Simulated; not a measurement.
A structure of (Ru,Ti) alloy cell Ru3Ti (hexagonal close-packed start) off equilibrium:

```yaml
crystal:
  lattice:
    - [0.01219, -4.71622, 4.37317]
    - [2.77352, 4.75839, 4.42718]
    - [-5.52918, 0.02654, 4.38678]
  atoms:
    - { symbol: Ru, position: [0.70704, 0.53023, 0.00485] }
    - { symbol: Ru, position: [0.50129, 0.32700, 0.41342] }
    - { symbol: Ru, position: [0.10529, 0.44560, 0.71752] }
    - { symbol: Ti, position: [0.48767, 0.80869, 0.91664] }
    - { symbol: Ru, position: [0.89112, 0.23089, 0.13967] }
    - { symbol: Ru, position: [0.28807, 0.60957, 0.31509] }
    - { symbol: Ru, position: [0.70293, 0.02885, 0.53144] }
    - { symbol: Ru, position: [0.90775, 0.75418, 0.60783] }
    - { symbol: Ru, position: [0.32152, 0.13819, 0.80480] }
    - { symbol: Ru, position: [0.10455, 0.93239, 0.20153] }
    - { symbol: Ru, position: [0.09487, 0.77509, 0.87858] }
    - { symbol: Ru, position: [0.90452, 0.57704, 0.27312] }
    - { symbol: Ru, position: [0.49899, 0.66098, 0.58042] }
    - { symbol: Ti, position: [0.92249, 0.07790, 0.81803] }
    - { symbol: Ru, position: [0.28459, 0.46031, 0.98659] }
    - { symbol: Ru, position: [0.67983, 0.86886, 0.18195] }
    - { symbol: Ru, position: [0.09056, 0.24108, 0.40948] }
    - { symbol: Ti, position: [0.31484, 0.94320, 0.47844] }
    - { symbol: Ti, position: [0.72155, 0.39153, 0.64967] }
    - { symbol: Ti, position: [0.47054, 0.19842, 0.09092] }
```

Level of theory: PBE (plane waves to 420 eV, PAW). No spin–orbit coupling; the runs are not spin-polarised. Its k-point mesh 6×5×5, Fermi–Dirac width 0.05 eV.

**Question.** What forces act on the atoms (eV/Å, in the order given), and what is the pressure?

**Answer.** 
```csv
atom,Fx,Fy,Fz
Ru1,-0.241,-0.167,0.594
Ru2,0.026,0.187,0.482
Ru3,0.195,-0.443,0.192
Ti4,-0.050,0.037,0.385
Ru5,0.193,0.164,0.174
Ru6,-0.265,0.298,0.206
Ru7,0.797,0.031,-0.530
Ru8,-0.271,-0.854,-0.495
Ru9,-0.494,0.450,0.007
Ru10,-0.675,0.276,-0.442
Ru11,-0.374,-0.568,-0.494
Ru12,-0.231,0.191,0.004
Ru13,-0.038,0.384,-0.465
Ti14,0.425,0.002,-0.499
Ru15,0.447,0.021,0.114
Ru16,-0.030,-0.860,0.511
Ru17,1.218,0.517,0.336
Ti18,-0.253,0.342,0.088
Ti19,-0.142,0.444,-0.094
Ti20,-0.237,-0.453,-0.074
```

Pressure: 0.11 GPa.
